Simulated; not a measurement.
# Cs2AgBiBr6: response to strain

Base system: Cs$_{2}$AgBiBr$_{6}$ (space group Fm-3m, No. 225; a = 11.344 Å). Axes: x, y, z lie along the cube axes.

Strains are applied to the cell and any free atomic positions relax; under biaxial strain the out-of-plane vector relaxes too.

Computed with r2SCAN, PAW, 500 eV (spin-orbit coupling left out), earlier PAW set.

Notes on the quantities. energy relative to the base: free energy F.

| change | energy relative to the base | volume per atom | space group | gap character | band gap |
|---|---|---|---|---|---|
| base | 0 meV/atom | 36.49 Å³ | Fm-3m (No. 225) | indirect, X → L | 1.67 eV |
| biaxial strain −4.07 %, plane normal [001], relaxed out of plane | +22 meV/atom | 34.74 Å³ | I4/mmm (No. 139) | indirect, X → N | 1.36 eV |
| biaxial strain −0.96 %, plane normal [110], relaxed out of plane | +0.8 meV/atom | 36.16 Å³ | Immm (No. 71) | indirect, X → R | 1.60 eV |
| isotropic strain −3.34 % | +33 meV/atom | 32.96 Å³ | Fm-3m (No. 225) | indirect, X → L | 1.48 eV |
| uniaxial strain ε_yy = −0.57 % | +0.2 meV/atom | 36.29 Å³ | I4/mmm (No. 139) | indirect, M → N | 1.64 eV |
| uniaxial strain ε_zz = −3.52 % | +7.1 meV/atom | 35.21 Å³ | I4/mmm (No. 139) | indirect, M → N | 1.46 eV |
| uniaxial strain ε_zz = +0.39 % | +0.1 meV/atom | 36.64 Å³ | I4/mmm (No. 139) | indirect, X → N | 1.67 eV |

With Bi present, leaving out spin-orbit coupling can change the band edges. No phonon test of stability was made. Labels are those of the standard path for the cell's own space group.
